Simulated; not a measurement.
Starting geometry of a relaxation of a model of amorphous Si$_{24}$O$_{47}$H$_{2}$, as a relaxation without the moments of this run left it. It is a model cell: composition and starting density were chosen by hand, and all elements were melted together. Formal charges leave 4 electrons over.

```
H2O47Si24
1.0
   10.18709     0.00000     0.00000
    0.00000    10.18709     0.00000
    0.00000     0.00000    10.18709
Si O H
24 47 2
Direct
  0.56349   0.90294   0.90026
  0.07115   0.43120   0.70776
  0.01234   0.14472   0.68450
  0.39111   0.30004   0.03538
  0.82528   0.99064   0.52913
  0.31592   0.60352   0.71721
  0.56906   0.52318   0.58813
  0.53228   0.67414   0.33046
  0.47181   0.26611   0.55481
  0.30731   0.78947   0.97089
  0.29388   0.34658   0.31355
  0.44057   0.18726   0.85264
  0.81309   0.66081   0.24621
  0.01748   0.78004   0.44248
  0.80626   0.34848   0.26681
  0.95933   0.12626   0.15681
  0.83910   0.88127   0.04517
  0.04451   0.30452   0.45029
  0.98157   0.69639   0.74385
  0.34785   0.56700   0.14176
  0.62794   0.13613   0.35149
  0.70737   0.76412   0.68556
  0.08568   0.99511   0.92777
  0.30599   0.80161   0.47883
  0.87318   0.26353   0.14657
  0.76250   0.08200   0.41620
  0.52042   0.13735   0.47238
  0.05255   0.11852   0.02593
  0.51044   0.04412   0.84839
  0.09415   0.04082   0.77472
  0.95149   0.92440   0.45804
  0.96496   0.89035   0.94708
  0.59665   0.36500   0.58162
  0.94330   0.69050   0.33271
  0.36983   0.26733   0.19424
  0.72107   0.87777   0.57393
  0.06849   0.17024   0.53583
  0.68373   0.72413   0.31808
  0.32960   0.93582   0.56199
  0.42837   0.78671   0.37499
  0.01982   0.28727   0.75941
  0.36004   0.33167   0.45924
  0.89641   0.32965   0.39741
  0.14331   0.29328   0.32494
  0.70031   0.92606   0.97912
  0.41398   0.22553   0.69799
  0.83591   0.75731   0.77832
  0.82903   0.73331   0.10378
  0.49414   0.61428   0.18673
  0.30176   0.71174   0.83259
  0.46292   0.54208   0.70624
  0.26234   0.69101   0.08914
  0.86315   0.99490   0.15855
  0.79481   0.50251   0.22610
  0.52205   0.55906   0.44035
  0.69246   0.61833   0.62089
  0.56712   0.04280   0.23781
  0.96847   0.53644   0.77104
  0.86637   0.07952   0.65854
  0.27957   0.50075   0.27068
  0.29024   0.67699   0.57826
  0.66112   0.28533   0.29719
  0.29930   0.20347   0.93690
  0.21880   0.92064   0.96928
  0.00428   0.70782   0.58408
  0.07386   0.42830   0.54681
  0.21886   0.47937   0.74791
  0.45775   0.83694   0.99896
  0.16833   0.80238   0.39640
  0.58260   0.80431   0.77613
  0.36103   0.45838   0.02380
  0.39787   0.99383   0.52825
  0.62736   0.01595   0.16895
```

Computed with PBE, scalar-relativistic without spin-orbit coupling (plane waves to 420 eV, PAW). Sampling: the zone centre alone; Fermi-Dirac width 0.01 eV; collinear spin, started from moments on atoms (at the end a net moment of 0.0 μB, with unpaired spins of both signs, a broken-symmetry state; no other order was tried). The cell is held.

Neighbours within Si-Si 2.60 Å, Si-O 1.88 Å, Si-H 1.70 Å, O-O 1.58 Å, O-H 1.16 Å, H-H 0.90 Å count as bonded. Two cations that share two anions don't count as bonded, nor two that share one unless they lie closer than Si-Si 2.38 Å.

**Question.** What does the relaxation do?

**Answer.** The energy falls by 0 meV/atom in 6 steps, and the largest force component goes from 0.37 to 0.024 eV/Å. The run converged. Stress components of up to 3.1 GPa stay. Mean coordination at one set of cut-offs (metal atoms count anions alone where O, N, F or Cl are present): Si 3.92 to 3.92, O 2.00 to 2.00, H 1.00 to 1.00.

**Question.** Which 12 atoms move most, and how (Å, apart from the cell's own change and a common shift)?

**Answer.** 
```json
[
 {"atom": "Si19", "dx": "-0.02", "dy": "-0.03", "dz": "-0.03"},
 {"atom": "O58", "dx": "-0.02", "dy": "-0.02", "dz": "-0.02"},
 {"atom": "O65", "dx": "0.01", "dy": "-0.02", "dz": "-0.02"},
 {"atom": "Si16", "dx": "0.00", "dy": "-0.01", "dz": "0.02"},
 {"atom": "O53", "dx": "-0.02", "dy": "-0.01", "dz": "0.01"},
 {"atom": "H73", "dx": "0.02", "dy": "-0.01", "dz": "0.01"},
 {"atom": "O47", "dx": "0.01", "dy": "0.01", "dz": "-0.02"},
 {"atom": "Si23", "dx": "-0.01", "dy": "0.01", "dz": "0.01"},
 {"atom": "O40", "dx": "0.01", "dy": "0.01", "dz": "0.01"},
 {"atom": "O25", "dx": "-0.01", "dy": "-0.01", "dz": "0.00"},
 {"atom": "H72", "dx": "-0.01", "dy": "0.01", "dz": "-0.01"},
 {"atom": "O32", "dx": "-0.01", "dy": "0.01", "dz": "0.01"}
]
```
